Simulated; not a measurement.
Partial pair distribution functions of a relaxed model of amorphous zirconia (Zr30O60), broadened by 0.06 Å; density 5.17 g/cm³. Level of theory: PBE, scalar-relativistic without spin-orbit coupling (plane waves to 420 eV, PAW).

Preparation: random packing, a CHGNet melt and quench, and a DFT relaxation. O atoms were pushed apart under 1.9 Å during the dynamics, to hinder bonds among them. The hot cell started wider than the set density and was brought back towards it in steps. It is the lowest in DFT energy of 4 quenches. It is a model cell: composition and starting density were chosen by hand, and all elements were melted together. No dispersion term was used. A short ab initio anneal came between quench and relaxation. Its density started from a set value of 5.17 and ended at 5.17 g/cm³. Cooling (nominally 120 K/ps over its main leg) ran many orders faster than in experiment, which tends to leave more defects and strain. A cell of this size samples the disorder only roughly. The volume was held where the preparation left it and the shape relaxed, at a PBE pressure of -3.9 GPa (tension). Stress components on the final sampling reach 3.9 GPa.

| r (Å) | g Zr-O | g Zr-Zr | g O-O |
|---|---|---|---|
| 1.75 | 0.01 | 0.00 | 0.00 |
| 1.85 | 0.21 | 0.00 | 0.00 |
| 1.95 | 1.49 | 0.00 | 0.00 |
| 2.05 | 5.65 | 0.00 | 0.00 |
| 2.15 | 7.75 | 0.00 | 0.00 |
| 2.25 | 3.96 | 0.00 | 0.00 |
| 2.35 | 1.46 | 0.00 | 0.05 |
| 2.45 | 0.42 | 0.00 | 0.61 |
| 2.55 | 0.21 | 0.00 | 1.98 |
| 2.65 | 0.10 | 0.00 | 2.48 |
| 2.75 | 0.07 | 0.00 | 1.89 |
| 2.85 | 0.09 | 0.00 | 1.85 |
| 2.95 | 0.16 | 0.00 | 2.36 |
| 3.05 | 0.36 | 0.06 | 1.68 |
| 3.15 | 0.31 | 0.74 | 1.34 |
| 3.25 | 0.24 | 1.48 | 1.43 |
| 3.35 | 0.21 | 2.22 | 1.16 |
| 3.45 | 0.39 | 3.36 | 0.70 |
| 3.55 | 0.49 | 2.81 | 0.85 |
| 3.65 | 0.60 | 2.45 | 0.79 |
| 3.75 | 0.70 | 1.96 | 0.82 |
| 3.85 | 0.91 | 2.10 | 0.85 |
| 3.95 | 1.06 | 2.09 | 0.97 |
| 4.05 | 1.26 | 1.38 | 1.17 |
| 4.15 | 1.30 | 0.94 | 1.13 |
| 4.25 | 1.56 | 0.91 | 0.96 |
| 4.35 | 1.57 | 0.82 | 0.79 |
| 4.45 | 1.58 | 0.44 | 0.59 |
| 4.55 | 1.49 | 0.21 | 0.39 |
| 4.65 | 1.52 | 0.37 | 0.47 |
| 4.75 | 1.60 | 0.60 | 0.60 |
| 4.85 | 1.34 | 0.37 | 0.71 |
| 4.95 | 0.99 | 0.55 | 0.88 |
| 5.05 | 0.91 | 0.98 | 1.05 |
| 5.15 | 0.93 | 0.76 | 1.06 |
| 5.25 | 0.81 | 0.83 | 1.20 |

Within 2.66 Å each Zr has 6.27 O neighbours on average.
